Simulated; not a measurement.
(InP)7/(MgS)7 zinc blende (110) superlattice on InP (MgS held in this type, which need not be the stable form), space group Pmm2.

The geometry comes from a PBE relaxation.

```xyz
28
Lattice="4.2147 0.0000 0.0000 0.0000 5.9557 0.0000 0.0000 0.0000 28.4320" Properties=species:S:1:pos:R:3 pbc="T T T"
In     0.0000     0.0178     0.0980
P      2.1074     1.4725    -0.0526
In     2.1074     2.8769     2.0995
P      0.0000     4.3760     2.1128
In     0.0000    -0.0841     4.2194
P      2.1074     1.4074     4.2202
In     2.1074     2.8945     6.3272
P      0.0000     4.3827     6.3272
In     0.0000    -0.0841     8.4350
P      2.1074     1.4074     8.4342
In     2.1074     2.8769    10.5549
P      0.0000     4.3760    10.5416
In     0.0000     0.0178    12.5563
P      2.1074     1.4725    12.7069
Mg     2.1074     3.0562    14.7006
S      0.0000     4.4740    14.7114
Mg     0.0000     0.1140    16.6427
S      2.1074     1.5174    16.6620
Mg     2.1074     3.0821    18.5992
S      0.0000     4.5049    18.5894
Mg     0.0000     0.1033    20.5432
S      2.1074     1.5246    20.5432
Mg     2.1074     3.0821    22.4871
S      0.0000     4.5049    22.4969
Mg     0.0000     0.1140    24.4436
S      2.1074     1.5174    24.4243
Mg     2.1074     3.0562    26.3857
S      0.0000     4.4740    26.3749
```

The numbers are results of HSE06 (plane waves to 420 eV, PAW), not measurements. No spin–orbit coupling. Its k-point mesh 4×3×1, Fermi–Dirac width 0.01 eV. HSE06 ran on meshes of its own (4×3×1); its edges and gaps are taken over the mesh and over extra points off it, mostly where PBE has its edges.

Problem. List the levels next to the gap at (0.000, 0.000, 0.500) of this cell's own (folded) zone, from the top of the valence band (the table ends after a fixed count of bands, which can cut a degenerate set).

Solution. 
| band | E − E_v (eV) |
|---|---|
| v4 | -0.437 |
| v3 | -0.170 |
| v2 | -0.169 |
| v1 | 0.000 |
| c1 | 1.622 |
| c2 | 2.190 |
| c3 | 2.669 |
| c4 | 2.852 |
